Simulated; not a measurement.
The starting structures come from a database of crystals and need not be the phases stable at ambient conditions.

Consider the following.

```
GaAs
1.0
    3.99359     0.00000     0.00000
    0.00000     6.58611     0.00000
    1.99680     0.00000     3.45855
Ga As
2 2
Cartesian
  1.99679   0.00013   1.15285
  3.99359   3.29319   2.30570
  1.99679   4.12277   1.15285
  3.99359   0.82972   2.30570
```

Space group of this cell: P6_3mc, wurtzite. The cell is taken as given.

All values below come from r2SCAN (plane waves, PAW).

The current runs along the normal of the first two printed vectors; no spin-orbit coupling. Scaled by the factor s: both lengths across the current (ions clamped). Meshes 10×6×10 and 8×6 across the current in all rows.

| s | mean pressure (GPa) | band gap (eV) |
|---|---|---|
| 0.98 | 3.3 | 1.05 |
| 1.00 | 0.0 | 0.97 |
| 1.02 | -2.6 | ? |

Question: Take the slope of the band gap against ln s from the two given rows, extrapolate to s = 1.02, and say what the run there gives.

Answer: Slope = (1.05 − 0.97) / ln 0.98 = -3.96 eV. The line gives 0.97 + (-3.96) × ln 1.02 = 0.89 eV. The run gives 0.59 eV, 0.30 eV under the line, 385 % of the predicted step.
